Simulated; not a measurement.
System: antifluorite Na2O. Method: rVV10 (PAW).

Numerical settings: plane-wave cutoff 520 eV, 10×10×10 k mesh, Fermi–Dirac smearing 0.01 eV, scalar-relativistic PAW data made under PBE.

Cell (relaxed at this level):

Na₂O has the cubic space group Fm-3m (No. 225), the anti-fluorite structure, Pearson symbol cF12. Cell: a = b = c = 5.551 Å, α = β = γ = 90.00°. Na on 8c sees 4 O at 2.404 Å (tetrahedral). O on 4a has 8 Na at 2.404 Å (cubic). (Neighbours: up to the widest gap in distance over summed covalent radii, below 1.35, at either atom; cation-cation and far metal-metal contacts left out.)
(The calculation used a cell of 3 atoms; values per cell refer to that cell.)

Task: Predict the bulk modulus B0, band gap, smallest direct gap on the k points sampled and pressure derivative B′ of the bulk modulus.

Result: 
- bulk modulus B0 = 48.9 GPa
- band gap = 1.86 eV
- smallest direct gap on the k points sampled = 1.87 eV
- pressure derivative B′ of the bulk modulus = 4.4

Computed values are for the static lattice.

Cost on a shared machine: roughly 30 core-seconds.
